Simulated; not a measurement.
# A computed series for LaNiO3: element substitutions

The parent structure is LaNiO$_{3}$ (space group R-3c, No. 167; a = 5.4094 Å, c = 12.9432 Å (hexagonal axes); non-magnetic).

Each row replaces one element on all its sites; cell and atoms are relaxed.

The values are results of PBEsol, PAW, 420 eV (spin-orbit coupling left out), not measurements.

```
case     shortest interatomic distance      space group
-------  -----------------------------  ---------------
base                           1.916 Å   R-3c (No. 167)
La → Cs                        1.959 Å  Pm-3m (No. 221)
O → C                          1.952 Å   R-3m (No. 166)
O → Se                         2.448 Å   R-3c (No. 167)
```

Whether these cells are dynamically stable was not tested. As relaxed here, CsNiO3, LaNiC3 and LaNiSe3 are hypothetical phases, not in the database extracts checked. Starting moments died away, wholly or in part, for the base, O → C and O → Se; another magnetic solution may exist. No Hubbard U is applied and the magnetic state is the run's own (CsNiO3 ferromagnetic; LaNiO3 non-magnetic); other magnetic orders, which need larger cells, were not tried and can change the gap. Spin-polarised in the final run: CsNiO3; the other runs are not. An odd electron count without spin: LaNiC3. LaNiSe3 changed shape or symmetry markedly on relaxing and may have left the parent's structure type.
